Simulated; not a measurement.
Data:

```
CELL_PARAMETERS angstrom
     -2.76641     2.76641     4.44737
      2.76641    -2.76641     4.44737
      2.76641     2.76641    -4.44737
ATOMIC_POSITIONS crystal
  Pb 0.50000 0.00000 0.50000
  Pb 0.00000 0.50000 0.50000
  Ti 0.72688 0.72688 0.00000
  Ti 0.27312 0.27312 0.00000
  S  0.00000 0.00000 0.00000
  O  0.50000 0.50000 0.00000
  O  0.50000 0.50000 0.50000
  O  0.00000 0.00000 0.50000
  O  0.50000 0.00000 0.00000
  O  0.00000 0.50000 0.00000
```

No spin polarisation.

Method: DFT with r2SCAN, PAW potentials and a 500 eV plane-wave cutoff, no SOC. Γ-centred 9×9×9 mesh, Fermi–Dirac width 0.05 eV.

Q: What is the computed band gap?

A: 0.66 eV.

Q: What gap character (in this cell's own zone, which can be folded) does the calculation give?

A: Direct at X.

Each cell is one ordered arrangement of few atoms, which overstates ordering effects compared with a random alloy. Spin-orbit coupling, missing from the scalar runs, can matter with Pb. No phonon test of stability was made. All final runs are without spin polarisation. The cell was made from PbTiO3 by this change: x(S) = 0.167, 10 atoms, I4/mmm. Many cubic perovskites are stable only at high temperature; tilts and polar distortions were not tested.
